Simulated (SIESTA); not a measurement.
SIESTA is run on SiO₂ (P6_222, 9 atoms in the cell), and the run fails. The aim is a self-consistent single point with DFT, GGA PBEsol, numerical atomic orbitals TZP, PseudoDojo PBEsol standard norm-conserving potentials (rewritten from UPF to PSML).

Input as run:

```
# files in the folder: Si.psml O.psml (PseudoDojo PBEsol standard)
SystemName  siesta
SystemLabel siesta

NumberOfAtoms                9
NumberOfSpecies              2
%block ChemicalSpeciesLabel
  1 14 Si
  2 8 O
%endblock ChemicalSpeciesLabel
LatticeConstant              1.0
%block LatticeVectors
     5.013000000    0.000000000    0.000000000
    -2.506500000    4.341385000    0.000000000
     0.000000000    0.000000000    5.470000000
%endblock LatticeVectors
AtomicCoordinatesFormat      Ang
%block AtomicCoordinatesAndAtomicSpecies
     1.253250000    2.170692500    1.823331510  1
    -1.253250000    2.170692500    3.646668490  1
     2.506500000    0.000000000    0.000000000  1
    -1.025158500    3.486132155    4.558331510  2
     1.481341500    0.855252845    0.911668490  2
    -0.000000000    1.710505690    2.735000000  2
     3.531658500    0.855252845    4.558331510  2
     1.025158500    3.486132155    0.911668490  2
     2.506500000    2.630879310    2.735000000  2
%endblock AtomicCoordinatesAndAtomicSpecies

XC.functional                GGA
XC.authors                   PBEsol
PAO.BasisSize                TZP
PAO.EnergyShift              0.005 Ry
MeshCutoff                   350 Ry
%block kgrid.MonkhorstPack
    6   0   0  0.0
    0   6   0  0.0
    0   0   5  0.0
%endblock kgrid.MonkhorstPack
OccupationFunction           MP
OccupationMPOrder            0
ElectronicTemperature        2320.9 K

MaxSCFIterations             150
SCF.Mixer.Method             Pulay
SCF.Mixer.Weight             0.1
SCF.Mixer.History            8
SCF.DM.Tolerance             1.0E-04
Diag.ParallelOverK           true
WriteForces                  true
```

Output (repeated stretches shortened):

```
reinit: Reading from file input.fdf

reinit: System Name: siesta
reinit: System Label: siesta

ERROR

FDF module: fdf_physical:  no unit specified for LatticeConstant

     File: fdf.F90
     Line:  2144
STOP Stopping Program
```

**Question.** Read the log: what does the program object to, and what is the fix?

**Answer.** LatticeConstant is given without a unit, and the program stops on it instead of assuming one. To fix it, write the unit after the number: the lattice vectors here are in Å, so `LatticeConstant 1.0 Ang`. The program stopped before any SCF iteration.

The sound input it was made from differs as follows (other fixes are possible):
```diff
-SystemName  siesta
+SystemName  SiO2
-LatticeConstant              1.0
+LatticeConstant              1.0 Ang
```

With that input, the run converged in 9 iterations: free energy E − TS -3046.4574 eV; top of the valence band (on the code's own zero) -8.19 eV; gap on the k-point mesh 5.76 eV; pressure 3.08 GPa; largest force (vector length) 0.429 eV/Å (DFT, GGA PBEsol, numerical atomic orbitals TZP, PseudoDojo PBEsol standard norm-conserving potentials (rewritten from UPF to PSML)).

On the sound input: the starting cell comes from a database of published, mostly measured structures (it also holds non-ambient and calculated ones), without a prior relaxation at this level. Values carry the incompleteness of an atom-centred basis. With a pressure of about 3 GPa the cell is away from its equilibrium volume at this level.
